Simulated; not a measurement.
Take PbS in the rock salt structure (space group Fm-3m, No. 225) as the base.

```
PbS
1.0
    0.00000     2.98736     2.98736
    2.98736     0.00000     2.98736
    2.98736     2.98736     0.00000
Pb S
1 1
Cartesian
  0.00000   0.00000   0.00000
  2.98736   2.98736   2.98736
```

Level of theory: DFT with r2SCAN, PAW potentials and a 500 eV plane-wave cutoff, no spin-orbit coupling.

Strains are applied to the cell and any free atomic positions relax.

One change was made to it. Results:

```csv
quantity,base,after
energy relative to the base (free energy F),0 meV/atom,+1.1 meV/atom
width of the top valence band,3.46 eV,3.58 eV
"valley order (the lowest conduction-band minima on the path, energy above the VBM, named in the base's zone)","L along ⟨111⟩ 0.69 eV; a point along ⟨110⟩, about 0.6 Å⁻¹ from Γ 1.58 eV","L along ⟨111⟩ 0.64 eV; a point along ⟨110⟩, about 0.7 Å⁻¹ from Γ 1.54 eV"…
```

Problem. Which of these changes matches the shifts?
A. isotropic strain −3.00 %
B. isotropic strain −0.50 %
C. isotropic strain −1.00 %
D. isotropic strain −2.00 %

Solution. B, isotropic strain −0.50 %. For comparison, the valley order in the other runs: isotropic strain −3.00 % gives L along ⟨111⟩ 0.31 eV; a point along ⟨110⟩, about 0.7 Å⁻¹ from Γ 1.31 eV; isotropic strain −1.00 % gives L along ⟨111⟩ 0.58 eV; a point along ⟨110⟩, about 0.7 Å⁻¹ from Γ 1.50 eV; isotropic strain −2.00 % gives L along ⟨111⟩ 0.45 eV; a point along ⟨110⟩, about 0.7 Å⁻¹ from Γ 1.41 eV.

Spin-orbit coupling, missing from the scalar runs, can matter with Pb. No phonon test of stability was made.
